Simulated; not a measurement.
**Step by step: energy of configuration A over configuration B**

Subject: the energy of configuration A over configuration B. The value is E(A) − E(B).

A: a slab of C (diamond, Fd-3m) cut along (100), 131 atoms, square cell of 10.10 Å (102.0 Å²), symmetry Pmm2 within 0.02 Å, 7.0 Å thick under 16 Å of vacuum, in-plane vectors held at the crystal's; planes from bottom to top: H16 | C16 × 6 | CH16 | H2; added, foreign or displaced atoms, above the top plane and below the bottom plane: 30 times H bound to 1 C at 1.10 Å; two times H bound to 1 C at 1.09 Å; CH2 bound through C to 2 C at 1.52 Å; spin state with PBE: run without spin.

B: a slab of C (diamond, Fd-3m) cut along (100), 131 atoms, square cell of 10.10 Å (102.0 Å²), symmetry P1 within 0.02 Å, 7.4 Å thick under 16 Å of vacuum, in-plane vectors held at the crystal's; planes from bottom to top: H16 | C16 × 6 | H15 | CH3; added, foreign or displaced atoms, above the top plane and below the bottom plane: 30 times H bound to 1 C at 1.10 Å; H bound to 1 C at 1.09 Å; CH3 bound through C to 1 C at 1.53 Å; spin state with PBE: run without spin.

Method: PAW, neutral cells at 0 K with nuclei at rest, on structures from PBE. The program runs with its default PAW set. Larger cells are relaxed from a start prepared with the learned potential CHGNet till forces fall under 0.03 eV/Å, which some starts already meet. A dispersion term (D3(BJ), or D4 for r2SCAN) was computed beside these levels and is taken off wherever the name lacks it. Cell A has symmetry Pmm2 within 0.02 Å and got no random move, so less symmetric positions, which may lie lower, weren't tried.

Total energies of the cells in eV, at zero smearing width. They compare only within one column; the weights balance every element.

| cell | atoms | weight | PBE |
|---|---|---|---|
| A: C(100) slab with CH2 + 32 H | 131 | +1 | -24865.15495 |
| B: C(100) slab with CH3 + 31 H | 131 | −1 | -24864.64805 |

PBE: (-24865.15495) − (-24864.64805) = -0.507 eV.
